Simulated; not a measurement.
Output of an unnamed-code run (abridged):

```
WARN basis.ecutwfc = 500 eV, the default
WARN where an SCF of this run starts from atoms to list the orders of its open shells, Yb (site 2, from 0) starts with 0.44 μB on its 4f shell and 0.44 μB on …
WARN dft: RAYON_NUM_THREADS=1 ignored (pool sized by the plan → 1); use --threads N
basis.fft_grid_basis auto: the FFT boxes are laid along the combinations [[1, 0, 1], [0, 1, 1], [0, 0, 1]] of the cell's own vectors, 4.062, 4.062 and 5.794 Å …
Pseudopotentials: kind: paw
Pseudopotential: Ge, paw, valence charge 14
Pseudopotential: Yb, paw, valence charge 24
Pseudopotential: Rh, paw, valence charge 17
Crystal: 5 atoms, lattice volume = 83.035 Å³
Basis set: ecut = 500 eV, 2139 PW (Γ), FFT grids on a1+a3, a2+a3, a3, exchange–correlation on 120×120×180 points (64 copies of the dense FFT grid, shifted against one another)
Bands: 53, of which v1, the nominal top of the filled ones, is band 43 counted from 1 (42 counted from 0)
Symmetry: 16 space group operations
Space group: I4/mmm (ITA 139), of the structure as read, at distance tolerance 4.4e-5 Å
Magnetic group: BNS 139.531 (UNI 1191), of the structure as read, at distance tolerance 4.4e-5 Å
k-points: 18 of 125
PAW frozen core: Ge, regenerated for the run's functional
PAW frozen core: Yb, regenerated for the run's functional
PAW frozen core: Rh, regenerated for the run's functional
Initial density: superposition of atomic densities (chi_scale 0.1, normalization cell)
Starting moments: Σ|m| = 1 μB on 1 of 5 sites
Initial wavefunctions: pseudopotential atomic-orbital guess
Eigensolver: davidson
Functional: x = r2scan, c = r2scan; τ floored in thin density (d = 2e-4 eV/Å³)
SCF iter   1: F=—  HF=-35246.959906 eV  |F-HF|=—  |Δ(HF+E_count)|=         —  Δρ=4.05e-2 (↑4.05e-2 ↓3.63e-2)  dr2=3.75e0  dr2_τ=2.94e-2  dr2_m=1.53e-1  M=0.218 μB ∫|m|=0.289 μB  β_m=0.40  ethr=3.10e-3  ⟨swp⟩=5.2  Hψ=8041  notcnv=0
Mixer restart at iter 1: flushing history
all-band conjugate gradients solve this SCF's bands
preconditioner: auto → Kerker (q_TF=auto, 2.744 Å⁻¹)
spin=Collinear: Kerker preconditioning applied to the charge; magnetization (m = ρ↑ − ρ↓) channel mixes plain (no charge-response kernel on spin).
SCF iter   2: F=—  HF=-35246.604502 eV  |F-HF|=—  |Δ(HF+E_count)|=   3.55e-1  Δρ=2.25e-2 (↑2.25e-2 ↓1.84e-2)  dr2=1.08e0  dr2_τ=1.23e-2  dr2_m=4.27e-2  M=0.226 μB ∫|m|=0.292 μB  β_m=0.55  ethr=3.10e-3  ⟨swp⟩=2.6  Hψ=2775  notcnv=0  defer=132  κ⁻¹=1.0e0(r=1)
   [... lines left out ...]
iter 29 did not close the SCF: its close was put off for a magnetic moment that had not settled (scf_convergence_deferred on its scf_iter line)
SCF iter  29: F=-35246.594993 eV  HF=-35246.594993 eV  |F-HF|=2.15e-8  |Δ(HF+E_count)|=   1.93e-8  S|Δr|=    0.00e0  Δρ=1.59e-6 (↑5.69e-7 ↓1.59e-6)  dr2=3.03e-9  dr2_τ=1.14e-11  dr2_m=3.51e-10  M=0.159 μB ∫|m|=0.266 μB  β_m=1.20  ethr=6.10e-11  [...]
iter 30 did not close the SCF: its close was put off for a magnetic moment that had not settled (scf_convergence_deferred on its scf_iter line)
SCF iter  30: F=-35246.594993 eV  HF=-35246.594993 eV  |F-HF|=5.06e-8  |Δ(HF+E_count)|=   2.39e-8  S|Δr|=    0.00e0  Δρ=6.22e-6 (↑1.26e-6 ↓6.22e-6)  dr2=4.74e-8  dr2_τ=8.27e-11  dr2_m=4.80e-9  M=0.159 μB ∫|m|=0.266 μB  β_m=1.20  ethr=3.53e-12  [...]
SCF iter  31: F=-35246.594993 eV  HF=-35246.594993 eV  |F-HF|=8.00e-10  |Δ(HF+E_count)|=  5.09e-10  S|Δr|=    0.00e0  Δρ=3.42e-7 (↑3.42e-7 ↓2.44e-7)  dr2=1.34e-10  dr2_τ=1.94e-12  dr2_m=1.59e-11  M=0.159 μB ∫|m|=0.266 μB  ethr=3.53e-12  ⟨swp⟩=2.1  [...]
SCF 1 converged in 31 iterations: F = -35246.594993 eV  dr2 = 1.34e-10
Stability not checked (fill_not_monotonic)
SCF converged after 31 iterations
Magnetization: 0.1592 μB (43.0796 up, 42.9204 down)
Absolute magnetization: 0.2614 μB (∫|ρ↑−ρ↓|, with the PAW one-centre terms)
Spin contamination: 0.0508 ħ² per cell (⟨S²⟩ above its minimum at these occupations)
Per-site moments (μB) at R_I (Å): [(0.0012339172914361783, 0.9855072640932521), (0.0012339172914361484, 0.9855072640932521), (0.19578689877502695, 1.2934884857380125), (-0.019421924484583998, 0.9855072640932521), (-0.019421924484583998, 0.9855072640932521)]
Free energy (F): -35246.594993 eV
Harris-Foulkes:  -35246.594993 eV  (|F-HF|=8.00e-10)
Internal energy: -35246.595824 eV  (E = F + TS)
E sigma→0 (E₀):  -35246.595201 eV
Entropy (-TS):   0.000831 eV (0.166 meV/atom)
Fermi energy:    17.307124 eV
--- Per-component energies (eV) ---
  E_band       = -300.077500
  E_kinetic    = 1741.594401
  E_local      = -12998.773982  (includes V_loc(G=0)·N_el)
  E_nonlocal   = 2090.018519
  E_hartree    = 5442.307225
  E_xc         = -740.818977
  E_vxc        = -1006.032216  (∫ρ·V_xc dr)
  E_paw        = -18638.068074  (= ΣΔE_a)
  E_vpaw       = -1077.017530  (= ΣTr[D̂ρ^β])
  E_aug_tail   = 0.001244  (compensation charges beyond the density's cutoff)
  E_vtau       = 65.516672  (kinetic-family band-sum trace: ∫τ·v_τ [+ j·A + Jᵃ·Aᵃ] dr)
  E_ewald      = -12140.793936
  E_core_change = -2.062244  (= ΣΔE_core)
  E_smearing   = 0.000831  (= −TS)
  E_closure    = -0.000000  (closes the sum)
  Σ components = -35246.594993   (vs F -35246.594993, Δ=0.00e0)
--- Forces (eV/Å), atoms counted from 1 ---
  atom   1  Ge     0.00000000    -0.00000000     0.70725795
  atom   2  Ge    -0.00000000    -0.00000000    -0.70725795
  atom   3  Yb    -0.00000000     0.00000000     0.00000000
  atom   4  Rh     0.00000000     0.00000000     0.00000000
  atom   5  Rh     0.00000000     0.00000000     0.00000000
  max |Σ_I F_I| component: 3.47e-18 eV/Å
--- Stress (GPa, compression-positive) ---
        8.971961       0.000000       0.000000
        0.000000       8.971961       0.000000
        0.000000       0.000000       8.406589
  P = ⅓ Tr σ = 8.7835 GPa (87.835 kbar)
  The stress holds the Pulay correction. Without it, at fixed plane waves, as pw.x and ABINIT print it: P = 8.7320 GPa
--- Band table (eV; the first three rows and the last of 36) ---
  k-point 0 ↑: bands = ["-63.6878", "-63.6502", "-35.8378", "-30.9534", "-30.9534", "-30.7606", "-30.7491", "-30.7491", "-30.7121", "-7.9494", "-7.9014", "-7.9014", "-7.8176", "-7.8157", "-7.8065", "-7.7989", "-7.7989", "-7.7858", "-7.7724", [...]
  k-point 1 ↑: bands = ["-63.6812", "-63.6566", "-35.8367", "-30.9632", "-30.8764", "-30.8301", "-30.7516", "-30.7420", "-30.7200", "-7.9505", "-7.9110", "-7.8881", "-7.8370", "-7.8187", "-7.8134", "-7.8059", "-7.8030", "-7.7926", "-7.7556", [...]
  k-point 2 ↑: bands = ["-63.6706", "-63.6670", "-35.8351", "-30.9789", "-30.9594", "-30.7503", "-30.7372", "-30.7328", "-30.7304", "-7.9498", "-7.9280", "-7.9206", "-7.8235", "-7.8173", "-7.8134", "-7.8125", "-7.8071", "-7.8046", "-7.7443", [...]
  k-point 17 ↓: bands = ["-63.7071", "-63.6767", "-35.7347", "-30.9698", "-30.9684", "-30.8048", "-30.8033", "-30.7581", "-30.7194", "-7.9497", "-7.8958", "-7.8945", "-7.8270", "-7.8133", "-7.8062", "-7.8036", "-7.8002", "-7.7939", "-7.7526", [...]
```

The structure:

```
CELL_PARAMETERS angstrom
     -2.03100     2.03100     5.03250
      2.03100    -2.03100     5.03250
      2.03100     2.03100    -5.03250
ATOMIC_POSITIONS crystal
  Ge 0.37500 0.37500 0.00000
  Ge 0.62500 0.62500 0.00000
  Yb 0.00000 0.00000 0.00000
  Rh 0.75000 0.25000 0.50000
  Rh 0.25000 0.75000 0.50000
```
Moments meant for the start (each program seeds them in its own way; μB, in the order of the atoms Ge Ge Yb Rh Rh): 0.0 0.0 1.0 0.0 0.0.

Question: What input produced this log?

Answer: Other spellings and defaults could give the same log, and not every line can be read from it. The input that was run (DFT, r2SCAN, plane waves, default PAW files made with PBE):

Unnamed-code input:
```yaml
crystal:
  lattice:
    - [-2.031000, 2.031000, 5.032500]
    - [2.031000, -2.031000, 5.032500]
    - [2.031000, 2.031000, -5.032500]
  atoms:
    - { symbol: Ge, position_ang: [0.000000, -0.000000, 3.774375] }
    - { symbol: Ge, position_ang: [-0.000000, 0.000000, 6.290625] }
    - { symbol: Yb, position_ang: [0.000000, 0.000000, 0.000000], spin: 1.0 }
    - { symbol: Rh, position_ang: [0.000000, 2.031000, 2.516250] }
    - { symbol: Rh, position_ang: [2.031000, 0.000000, 2.516250] }
kpoints:
  mp_grid:
    grid: [5, 5, 5]
hamiltonian:
  xc: r2scan
  pseudopotentials:
    kind: paw
magnetization:
  spin_polarized: true
scf:
  occupations:
    method: methfessel_paxton
    width: 0.0037 Ry
output:
  forces: true
  eigenvalues: true
  stress: true
```

The starting cell comes from a database of published, mostly measured structures (it also holds non-ambient and calculated ones), without a prior relaxation at this level. Spin-orbit coupling is off. The moments shrank to a small part of their start, a low-spin state that need not be the lowest. With a pressure of about 9 GPa the cell is away from its equilibrium volume at this level. The unnamed code's pressure includes its estimate of the finite-basis (Pulay) stress.

The unnamed code is a program for electronic structure.
